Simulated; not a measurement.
4H silicon carbide: the defect Ni on the Si site + C vacancy (Ni_Si+V_C)

Method: PBE, PAW (plane waves to 420 eV). Cell: 96 sites, 3×2×1 repeats of a cell of 16 atoms; final energies on a 2×2×2 shifted mesh. Sites at the start: the Si(k) site; C(k) 1.90 Å away, along c. Charged cells carry a point-charge image correction with potential alignment at far atoms. Dielectric constants: PBE linear response of the host. Host gap at this level: 2.23 eV. A cell of this size leaves errors of a few tenths of an eV. PBE underestimates the host's gap, which shifts levels and can delocalise carriers. Spin–orbit coupling is left out, and no Hubbard U is applied to the open shells. Each state is the lowest found from its start.

Formation energies E_f are given with the Fermi level at the valence-band maximum. Chemical conditions: C-rich (Δμ(C) = 0.00 eV, Δμ(Si) = -0.41 eV, Δμ(Ni) = -0.62 eV, bounded by SiNi2 (Pnma); only phases computed here count, gases as isolated molecules at 0 K); Si-rich (Δμ(C) = -0.41 eV, Δμ(Si) = 0.00 eV, Δμ(Ni) = -1.06 eV, bounded by fluorite-type NiSi2; only phases computed here count, gases as isolated molecules at 0 K). Reference phases: C: graphite, Ni: fcc Ni, ferromagnetic, Si: silicon.

The name describes the start; the neighbours show where the atoms ended.

Charges with a result: +2, +1, 0, −1. Others weren't obtained, and one of them could lie lower, also by skipping a charge.

| charge | moment (μB) | largest move off a lattice site (Å) | neighbours of the last Ni atom of the defect at the end (Å) | image correction with alignment (eV) | E_f, C-rich (eV) | E_f, Si-rich (eV) | above the lowest spin state (eV) |
|---|---|---|---|---|---|---|---|
| +2† | not spin-polarised | 0.10 | C 1.92, C 1.92, C 1.92 | 0.52 | – | – | 0.00 |
| +2† | 0.0 | 0.10 | C 1.92, C 1.92, C 1.92 | 0.52 | – | – | 0.00 |
| +1 | 1.0 | 0.21 | C 1.97, C 1.97, C 1.97 | 0.10 | 5.20 | 5.65 | 0.00 |
| 0 | 2.0 | 0.45 | C 2.06, C 2.06, C 2.06, Si 2.72, Si 2.73, Si 2.73 | 0.02 | 5.56 | 6.01 | 0.00 |
| 0 | not spin-polarised | 0.53 | C 2.09, C 2.09, C 2.10, Si 2.63, Si 2.65, Si 2.66 | 0.01 | 5.70 | 6.14 | 0.13 |
| −1 | 1.0 | 0.73 | C 2.17, C 2.21, C 2.25, Si 2.45, Si 2.45, Si 2.46 | 0.24 | 6.27 | 6.72 | 0.00 |

† Not settled in this cell, so no level is given: charge +2: level within 0.1 eV of a band edge or past it.

Starting moments that weren't kept: charge +2 began with 2 μB and ended with 0.0.

Transition levels above the valence-band maximum: ε(+1/0) = 0.36 eV; ε(0/−1) = 0.71 eV. On the lower envelope of the bound states, inside the gap: (+1/0) at 0.36 eV; (0/−1) at 0.71 eV.

Flagged in the runs: a host whose relaxation on this sampling wasn't shown to rest.

All states together cost around 2.7 core-hours (rough).
